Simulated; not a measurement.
## Effect of pressure 30 GPa on CrO2

Consider CrO₂ in the rutile structure (space group P4_2/mnm, No. 136; a = 4.392 Å, c = 2.888 Å; ferromagnetic).

Modification: a hydrostatic pressure of 30 GPa.

The values are results of an electronic-structure code, PBEsol, PAW, cutoff 420 eV, no spin-orbit coupling, not measurements. Settings: 11×11×16 k-points, 0.05 eV Fermi–Dirac smearing.

| quantity | base | changed | shift |
|---|---|---|---|
| volume per atom | 9.29 Å³ | 8.45 Å³ | -0.831 Å³ |
| density | 5.01 g/cm³ | 5.50 g/cm³ | +0.49 g/cm³ |
| lattice parameter a | 4.392 Å | 4.239 Å | -0.153 Å |
| c/a ratio | 0.657 | 0.666 | +0.0083 |
| shortest interatomic distance | 1.884 Å | 1.810 Å | -0.074 Å |
| enthalpy H = E + PV relative to the base's energy | – | +1.65 eV/atom | – |
| band gap | zero | zero | – |
| magnetic state | ferromagnetic | ferromagnetic | – |
| largest site moment | 1.70 μB | 1.60 μB | -0.10 μB |

Final structure:

```yaml
crystal:
  lattice:
    - [4.23948, 0.00000, 0.00000]
    - [0.00000, 4.23948, 0.00000]
    - [0.00000, 0.00000, 2.82221]
  atoms:
    - { symbol: Cr, position: [0.00000, 0.00000, 0.00000] }
    - { symbol: Cr, position: [0.50000, 0.50000, 0.50000] }
    - { symbol: O, position: [0.30190, 0.30190, 0.00000] }
    - { symbol: O, position: [0.80190, 0.19810, 0.50000] }
    - { symbol: O, position: [0.19810, 0.80190, 0.50000] }
    - { symbol: O, position: [0.69810, 0.69810, 0.00000] }
```

Load acts through the strain it causes; cell and atoms are relaxed under it from a rutile start and keep the rutile symmetry, so a distortion to a lower symmetry (as to the CaCl₂ type) would not show. Whether these cells are dynamically stable was not tested. Competing high-pressure phases were not computed. No Hubbard U is applied and the magnetic state is the run's own (CrO2 ferromagnetic); other magnetic orders, such as antiparallel moments on the cell's two Cr atoms, were not tried and can change the gap.
